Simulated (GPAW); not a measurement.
A working GPAW input for SiP₂ (Pa-3, 12 atoms in the cell) (DFT PBEsol, plane waves, GPAW PAW datasets PBEsol (made by gpaw-setup)):

```python
from ase import Atoms
from ase.units import GPa
from gpaw import GPAW, PW, FermiDirac

atoms = Atoms(['P', 'P', 'P', 'P', 'P', 'P', 'P', 'P', 'Si', 'Si', 'Si', 'Si'],
              cell=[[5.691000, 0.000000, 0.000000],
                    [0.000000, 5.691000, 0.000000],
                    [0.000000, 0.000000, 5.691000]],
              positions=[[2.223132, 2.223132, 2.223132],
                         [0.622368, 3.467868, 5.068632],
                         [5.068632, 0.622368, 3.467868],
                         [3.467868, 5.068632, 0.622368],
                         [3.467868, 3.467868, 3.467868],
                         [5.068632, 2.223132, 0.622368],
                         [0.622368, 5.068632, 2.223132],
                         [2.223132, 0.622368, 5.068632],
                         [0.000000, 0.000000, 0.000000],
                         [2.845500, 0.000000, 2.845500],
                         [2.845500, 2.845500, 0.000000],
                         [0.000000, 2.845500, 2.845500]],
              pbc=True)

calc = GPAW(mode=PW(600),
            xc='PBEsol',
            kpts=(3, 3, 3),
            occupations=FermiDirac(0.1),
            nbands=-20,
            convergence={'density': 1e-05},
            symmetry={'symmorphic': False, 'tolerance': 0.0005},
            maxiter=100,
            txt='-')

atoms.calc = calc

energy = atoms.get_potential_energy()
print('Energy (eV):', round(energy, 6))
forces = atoms.get_forces()
print('Forces (eV/Ang):')
print(forces.round(5))
stress = atoms.get_stress()
print('Stress (GPa, Voigt):', (stress / GPa).round(4))
```

The run converged in 24 iterations: free energy E − TS (from the program's reference atoms) -71.3503 eV; Fermi level (on the code's own zero) 8.78 eV; pressure 0.54 GPa; largest force (vector length) 0.048 eV/Å. Each of these slips is then made, one at a time:…

(1)
```diff
-            nbands=-20,
+            nbands=27,
```

(2)
```diff
-from gpaw import GPAW, PW, FermiDirac
+from gpaw import GPAW, PW
-            occupations=FermiDirac(0.1),
+            occupations={'name': 'gaussian', 'width': 0.1},
```

(3)
```diff
-            occupations=FermiDirac(0.1),
+            occupations=FermiDirac(300),
-            maxiter=100,
+            maxiter=40,
```

Q: Predict the outcome of each change.

A: 
(1) Too few bands. The program stopped before any SCF iteration, with the message: ValueError: Too few bands! Electrons: 56.000000, bands: 27.

(2) A keyword that the program does not know. The program stopped before any SCF iteration, with the message: ValueError: Unknown occupation number object name: gaussian.

(3) An energy in the wrong unit. The run ended unconverged after 40 iterations, with the message: gpaw.KohnShamConvergenceError: Did not converge! See text output for help..

The starting cell comes from a database of published, mostly measured structures (it also holds non-ambient and calculated ones), without a prior relaxation at this level. The run gives no clean gap (levels at the Fermi energy touch, overlap or are partly filled at this smearing), which alone does not show that the compound is a metal. Without a gap this mesh is coarse (it stands for a supercell whose shortest vector is 17 Å).

Left out of this page: 4 runs of the series outside the window shown, repeating another row's setting, or not comparable.
